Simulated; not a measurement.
# VO2, pressure series

Consider VO2 in the rutile structure (space group P4_2/mnm, No. 136; a = 4.536 Å, c = 2.802 Å; ferromagnetic).

Cell and atoms are relaxed at each pressure.

Calculations: PBEsol (PAW; 420 eV plane waves; scalar-relativistic without spin-orbit coupling).

| pressure (GPa) | volume per atom (Å³/atom) |
|---|---|
| -2 | 9.689 |
| -1 | 9.649 |
| 0 | 9.610 |
| 0.7 | 9.583 |
| 1.5 | 9.553 |
| 3 | 9.498 |
| 5 | ? |
| 7.5 | 9.342 |
| 10 | 9.261 |

Q: Fit the third-order Birch–Murnaghan form P(V) = (3B₀/2)[(V₀/V)^(7/3) − (V₀/V)^(5/3)]·[1 + (3/4)(B₀′ − 4)((V₀/V)^(2/3) − 1)] (squares taken in P) to the rows shown and predict the withheld row.

A: Least squares on the printed values gives V₀ = 9.610 Å³/atom, B₀ = 249 GPa, B₀′ = 4.4; this predicts 9.427 Å³/atom, and the run gives 9.427 Å³/atom, in agreement.

The magnetic state is the one reached from the starting moments; the real material's order can differ, and small cells can't hold many antiferromagnetic ones. Load acts through the strain it causes; cell and atoms are relaxed under it. Whether these cells are dynamically stable was not tested. Competing high-pressure phases were not computed. No Hubbard U is applied, and correlation can decide whether such a compound is a metal. The base started in P2_1/c and relaxed to P4_2/mnm at this level.
